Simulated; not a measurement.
# Unnamed-code run on InBi (R3m, 2 atoms in the cell): self-consistent single point

Level of theory: PBEsol, default PAW files made with PBE (plane waves; the unnamed code).

Input:

Unnamed-code input:
```yaml
crystal:
  lattice:
    - [0.000000, 3.393691, 3.393691]
    - [3.393691, 0.000000, 3.393691]
    - [3.393691, 3.393691, 0.000000]
  atoms:
    - { symbol: In, position: [0.004253, 0.004253, 0.004253] }
    - { symbol: Bi, position: [0.250000, 0.250000, 0.250000] }
basis:
  ecutwfc: 30.9 Ry
kpoints:
  mp_grid: { grid: [9, 9, 9] }
hamiltonian:
  xc: pbesol
  pseudopotentials: { kind: paw }
scf:
  occupations: { method: gaussian, width: 0.0073 Ry }
output:
  forces: true
  eigenvalues: true
  stress: true
```

Output (repeated stretches shortened):

```
WARN dft: RAYON_NUM_THREADS=1 ignored (pool sized by the plan → 1); use --threads N
Pseudopotentials: kind: paw
Pseudopotential: In, paw, valence charge 13
Pseudopotential: Bi, paw, valence charge 15
Crystal: 2 atoms, lattice volume = 78.171 Å³
Basis set: ecut = 420.4159175005146 eV, 1471 PW (Γ), exchange–correlation on 72×72×72 points (8 copies of the dense FFT grid, shifted against one another)
Bands: 18, of which v1, the nominal top of the filled ones, is band 14 counted from 1 (13 counted from 0)
Symmetry: 6 space group operations
Space group: R3m (ITA 160), of the structure as read, at distance tolerance 4.3e-5 Å
k-points: 85 of 729 (time reversal used)
PAW frozen core: In, regenerated for the run's functional, and the local potential with it
PAW frozen core: Bi, regenerated for the run's functional, and the local potential with it
Initial density: superposition of atomic densities (neutral atoms: chi_scale 0, normalization atom), corrected by the library's trained network
Initial wavefunctions: pseudopotential atomic-orbital guess
Eigensolver: davidson
Functional: x = pbesol(κ = 0.804, μ = 0.12345679012345678), c = pbesol(β = 0.046)
SCF iter   1: F=—  HF=-17767.293722 eV  |F-HF|=—  |Δ(HF+E_count)|=         —  Δρ=2.88e-3  dr2=9.96e-3  ethr=1.77e-3  ⟨swp⟩=5.8  Hψ=7947  notcnv=0
all-band conjugate gradients solve this SCF's bands
preconditioner: auto → Kerker (q_TF=auto, 2.299 Å⁻¹)
SCF iter   2: F=—  HF=-17767.291034 eV  |F-HF|=—  |Δ(HF+E_count)|=   2.69e-3  Δρ=1.59e-3  dr2=4.63e-3  ethr=3.56e-5  ⟨swp⟩=1.3  Hψ=2374  notcnv=0
SCF iter   3: F=—  HF=-17767.290758 eV  |F-HF|=—  |Δ(HF+E_count)|=   2.75e-4  Δρ=5.98e-4  dr2=7.06e-4  ethr=1.65e-5  ⟨swp⟩=3.0  Hψ=2722  notcnv=0
SCF iter   4: F=—  HF=-17767.291038 eV  |F-HF|=—  |Δ(HF+E_count)|=   2.80e-4  Δρ=2.89e-4  dr2=1.60e-4  ethr=2.52e-6  ⟨swp⟩=2.3  Hψ=2103  notcnv=0
SCF iter   5: F=—  HF=-17767.291117 eV  |F-HF|=—  |Δ(HF+E_count)|=   7.93e-5  Δρ=8.87e-5  dr2=1.09e-5  ethr=5.71e-7  ⟨swp⟩=2.6  Hψ=2360  notcnv=0
SCF iter   6: F=—  HF=-17767.291125 eV  |F-HF|=—  |Δ(HF+E_count)|=   7.39e-6  Δρ=2.96e-5  dr2=8.09e-7  ethr=3.88e-8  ⟨swp⟩=2.0  Hψ=1874  notcnv=0
SCF iter   7: F=-17767.291126 eV  HF=-17767.291126 eV  |F-HF|=8.01e-8  |Δ(HF+E_count)|=   1.09e-6  Δρ=5.83e-6  dr2=2.55e-8  ethr=3.57e-10  ⟨swp⟩=4.8  Hψ=7758  notcnv=0
SCF 1 converged in 7 iterations: F = -17767.291126 eV  dr2 = 2.55e-8
SCF converged after 7 iterations
Free energy (F): -17767.291126 eV
Harris-Foulkes:  -17767.291126 eV  (|F-HF|=8.01e-8)
Internal energy: -17767.288979 eV  (E = F + TS)
E sigma→0 (E₀):  -17767.290052 eV
Entropy (-TS):   -0.002147 eV (-1.073 meV/atom)
Fermi energy:    6.601670 eV
--- Per-component energies (eV) ---
  E_band       = -219.982081
  E_kinetic    = 545.357135
  E_local      = -3213.651148  (includes V_loc(G=0)·N_el)
  E_nonlocal   = 928.358681
  E_hartree    = 1175.799509
  E_xc         = -362.440178
  E_vxc        = -242.400976  (∫ρ·V_xc dr)
  E_paw        = -14593.271104  (= ΣΔE_a)
  E_vpaw       = -589.247750  (= ΣTr[D̂ρ^β])
  E_aug_tail   = -0.000440  (compensation charges beyond the density's cutoff)
  E_ewald      = -2247.767089
  E_core_change = 0.325655  (= ΣΔE_core)
  E_smearing   = -0.002147  (= −TS)
  E_closure    = 0.000000  (closes the sum)
  Σ components = -17767.291126   (vs F -17767.291126, Δ=0.00e0)
--- Forces (eV/Å), atoms counted from 1 ---
  atom   1  In    -0.14458260    -0.14458260    -0.14458260
  atom   2  Bi     0.14458242     0.14458242     0.14458242
  max |Σ_I F_I| component: 1.78e-7 eV/Å
--- Stress (GPa, compression-positive) ---
       -0.932463       0.387471       0.387471
        0.387471      -0.932463       0.387471
        0.387471       0.387471      -0.932463
  P = ⅓ Tr σ = -0.9325 GPa (-9.325 kbar)
  The stress holds the Pulay correction. Without it, at fixed plane waves, as pw.x and ABINIT print it: P = -0.9556 GPa
--- Band table (eV; the first three rows and the last of 85) ---
  k-point 0: bands = ["-15.7198", "-15.7098", "-15.7098", "-15.6857", "-15.6857", "-7.8680", "-7.8588", "-7.8588", "-7.8018", "-7.8018", "-4.8114", "4.7153", "6.5951", "6.7655", "6.7655", "9.4809", "9.4809", "9.6369"]
  k-point 1: bands = ["-15.7196", "-15.7097", "-15.7096", "-15.6855", "-15.6855", "-7.8707", "-7.8617", "-7.8572", "-7.8022", "-7.8021", "-4.7292", "4.0928", "6.4623", "6.6155", "6.9265", "9.6275", "9.6794", "9.8448"]
  k-point 2: bands = ["-15.7191", "-15.7095", "-15.7091", "-15.6852", "-15.6848", "-7.8877", "-7.8586", "-7.8533", "-7.8030", "-7.8025", "-4.5039", "2.9782", "6.1590", "6.3094", "6.8479", "10.0402", "10.2247", "10.5056"]
  k-point 84: bands = ["-15.7200", "-15.7075", "-15.7071", "-15.6847", "-15.6843", "-7.9304", "-7.8416", "-7.8410", "-7.8045", "-7.8041", "-3.8731", "1.1483", "4.9642", "5.6796", "7.4510", "10.2018", "10.6995", "12.6997"]
```

The run converged in 7 iterations.

The starting cell comes from a database of computed structures (which also holds hypothetical and non-ambient phases and stackings), without a prior relaxation at this level. Its lattice was rescaled by up to half a per cent. One atom was moved a little off its site on purpose, which lowers the symmetry from zincblende to R3m. Zincblende InBi is a hypothetical phase: the known compound is tetragonal (PbO type). Spin-orbit coupling is off. The unnamed code's pressure includes its estimate of the finite-basis (Pulay) stress.
